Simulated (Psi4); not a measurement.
Psi4 1.11, BP86/def2-tzvp: Al2(mu-H)2(Me)4 ([CH3][AlH][CH3].[CH3][AlH][CH3]), 20 atoms. The geometry is a generated start, not checked to be a minimum at this level.

```python
memory 32 GB

molecule mol {
0 1
Al     1.35840000    -0.00660000     0.02850000
Al    -1.38210000     0.01980000    -0.03180000
H     -0.01080000     1.19070000     0.00190000
C      2.20790000    -0.01020000     1.82300000
H      2.08030000    -0.96600000     2.34410000
H      1.77480000     0.75480000     2.47850000
H      3.28530000     0.18270000     1.78510000
C      2.18890000    -0.00680000    -1.77430000
H      2.53950000    -0.99500000    -2.09090000
H      3.04630000     0.66950000    -1.86810000
H      1.45420000     0.31230000    -2.52430000
H     -0.01250000    -1.17200000    -0.01450000
C     -2.18010000     0.01080000     1.78430000
H     -2.73270000    -0.90510000     2.01930000
H     -2.86650000     0.84260000     1.97720000
H     -1.37730000     0.08810000     2.52970000
C     -2.21950000     0.00130000    -1.83020000
H     -2.33080000    -1.01430000    -2.22740000
H     -1.60680000     0.54880000    -2.55610000
H     -3.21630000     0.45450000    -1.85400000
}

set {
  basis def2-tzvp
  dft_basis_tolerance 1e-10
}

energy('bp86')
print_variables()
```

```bash
OMP_NUM_THREADS=32 psi4 -n 32 -o stdout input.dat
```

The program reports basis functions: 282, grid points: 425827.

Hardware: AMD EPYC (Zen 5), 96 cores on 1 socket, no SMT, 12 L3 cache groups.

On 32 threads this takes 4.6 s. Wall times, medians of two to five repeats, each run alone on the node (launch to exit). Processes are pinned to neighbouring cores unless said otherwise. The times hold for this build (conda-forge: OpenMP (LLVM), MKL, Libint2). Scratch files lie in a memory file system.

Task: Make this run faster without changing its result beyond 1.0 meV/atom in energy. Keep to 32 cores.

Result: Several could match; the one computed here: going from dft_basis_tolerance = 1e-10, dft_radial_points = 75 (default), dft_spherical_points = 302 (default) to dft_basis_tolerance = 1e-12 (default), dft_radial_points = 50, dft_spherical_points = 194, the fastest among the values tried that keep the result.

```diff
-  dft_basis_tolerance 1e-10
+  dft_radial_points 50
+  dft_spherical_points 194
```

Time: 4.6 s to 3.4 s (1.4× as fast). The grid goes from 425827 to 185426 points and Form V from 2 to 1.1 s. These two results differ by: energy 0.047 meV/atom. Others tried: dft_radial_points = 75 (default), dft_spherical_points = 302 (default), dft_pruning_scheme = treutler, dft_basis_tolerance = 1e-12 (default) (3.7 s); dft_radial_points = 75 (default), dft_spherical_points = 302 (default), dft_pruning_scheme = robust, dft_basis_tolerance = 1e-12 (default) (4.0 s); dft_radial_points = 75 (default), dft_spherical_points = 302 (default), dft_block_max_points = 1024, dft_basis_tolerance = 1e-12 (default) (4.2 s); dft_radial_points = 75 (default), dft_spherical_points = 302 (default), dft_basis_tolerance = 1e-08 (4.2 s); dft_radial_points = 75 (default), dft_spherical_points = 302 (default), dft_basis_tolerance = 1e-12 (default), dft_block_scheme = atomic (4.6 s); dft_radial_points = 75 (default), dft_spherical_points = 302 (default), dft_basis_tolerance = 1e-12 (default) (4.9 s); dft_radial_points = 75 (default), dft_spherical_points = 302 (default), dft_basis_tolerance = 1e-15 (5.3 s); dft_radial_points = 75, dft_spherical_points = 434, dft_basis_tolerance = 1e-12 (default) (5.9 s); dft_radial_points = 99, dft_spherical_points = 590, dft_basis_tolerance = 1e-12 (default) (8.4 s); dft_radial_points = 75 (default), dft_spherical_points = 302 (default), dft_block_max_points = 64, dft_basis_tolerance = 1e-12 (default) (9.5 s); dft_radial_points = 150, dft_spherical_points = 974, dft_basis_tolerance = 1e-12 (default) (17 s). Launch, exit and the like take 1.2 s of the 3.4 s.
